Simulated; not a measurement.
Terminations of the (100) face of zinc-blende InSb against the chemical potential of Sb. Δμ(Sb) runs from -0.25 eV (In-rich) to 0 (Sb-rich), a span set by the bulk's formation energy; reservoirs: tetragonal indium, rhombohedral Sb. Values are surface energies in J/m², without vibrational terms. Labels give the top and bottom planes; other terminations than these are not in the comparison. Both slabs are relaxed in 1×1 cells, which rule out the surface dimers and larger reconstructions of the real face, so the order holds for the unreconstructed planes only.

All values below come from PBE (plane waves to 420 eV, PAW).

Terminations: Sb / Sb (excess 1 Sb); In / In (excess 1 In).

Which termination is lowest at each limit, and at what surface energy?

In-rich: In / In (excess 1 In), 0.77 J/m²; Sb-rich: In / In (excess 1 In), 0.86 J/m².
